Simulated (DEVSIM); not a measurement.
Structure: abrupt CdTe p-n junction, at 250 K.

| layer (left to right) | material | thickness (μm) | Nd (cm⁻³) | Na (cm⁻³) | τn (s) | τp (s) |
|---|---|---|---|---|---|---|
| 1 | CdTe | 0.330 | - | 6.8e16 | 4.1e-10 | 4.1e-10 |
| 2 | CdTe | 2.40 | 3.3e16 | - | 4.1e-10 | 4.1e-10 |

Left contact: ohmic. Right contact: ohmic. Voltage is applied to the left contact. Recombination: SRH at mid-gap. Mobility is constant in doping.

This is a model device: material constants are rounded textbook-type values typed into the input, and sizes, dopings and lifetimes were drawn at random. Values at 300 K; Nc and Nv go as T^1.5, mobilities as T to minus their exponent, the gap by Varshni's rule with the affinity fixed.

```
parameter            CdTe
----------------  -------
gap (eV)              1.5
affinity (eV)        4.28
permittivity         10.2
Nc (cm⁻³)            8e17
Nv (cm⁻³)          1.8e19
μn (cm²/Vs)          1000
μp (cm²/Vs)            80
T exponent of μn      1.7
T exponent of μp      1.5
Varshni α (eV/K)  0.00031
Varshni β (K)         108
```

DEVSIM, 1D drift-diffusion, Boltzmann statistics, complete ionisation; no tunnelling, impact ionisation, image-force lowering or self-heating.

The doping Nd of layer 2 was swept, all else fixed.

| doping Nd of layer 2 (cm^-3) | potential step across the device at zero bias (V) | largest field in the device at zero bias (V/cm) | dark forward voltage at 1 A/cm² (V) | dark forward voltage at 100 A/cm² (V) |
|---|---|---|---|---|
| 9.9e14 | 1.262 | 23000 | 1.096 | 1.305 |
| 3.3e15 | 1.288 | 37000 | 1.116 | 1.270 |
| 9.9e15 | 1.311 | 62000 | 1.132 | 1.256 |
| 3.3e16 | 1.337 | 100000 | 1.142 | 1.253 |
| 9.9e16 | 1.361 | 140000 | 1.146 | 1.252 |

From the first row to the last the potential step across the device at zero bias goes from 1.262 to 1.361. From the first row to the last the largest field in the device at zero bias goes from 23000 to 140000.
